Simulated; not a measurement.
**A constructed model of the (0001) surface of 4H silicon carbide, Si-terminated, 2x2 C adatom at T1 (bottom of the slab: 4 H on 4 bottom sites)**

Level of theory: HSE06, at the PBE geometry (plane waves to 420 eV, PAW).

Model: 37-atom slab, 11.3 Å thick at the start with caps and adatoms (thin: gaps and levels are the slab's own), 3x3x1 mesh, Fermi-Dirac 0.025 eV, dipole correction, single point; on the structure that PBE left under its start's symmetry; no spin, no spin-orbit, no U. In PBE it lies 0.98 eV a 1x1 cell over the lowest computed structure of the same composition (2x2 C adatom at H3).

* **gap of the slab on its k-mesh**: 0.56 eV
* **highest filled level below the top vacuum level**: 6.82 eV
* **cost**: about 20 core-minutes (a rough figure)
